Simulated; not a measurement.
The reference is InAs in the zinc blende structure (space group F-43m, No. 216; a = 6.1863 Å). Axes: x, y, z lie along the cube axes.

Level of theory: PBE (PAW; 420 eV plane waves; spin-orbit coupling left out).

For the base:

The pressure is 0.0 GPa. The volume per atom comes out as 29.59 Å³.

Modification: biaxial strain +2.26 %, plane normal [001], relaxed out of plane (Cartesian); in-plane vectors clamped, the third vector and the atoms free.

### Question
Predict the new pressure.

### Answer
The pressure (mean of the normal stresses, compression positive) goes from zero to -1.0 GPa.

### Question
How does this affect the volume per atom?

### Answer
The volume per atom goes up by 0.60 Å³, from 29.59 Å³ to 30.19 Å³.

### Question
How does this affect the energy relative to the base?

### Answer
The energy grows by 6.1 meV/atom.

No phonon test of stability was made. All final runs are without spin polarisation.
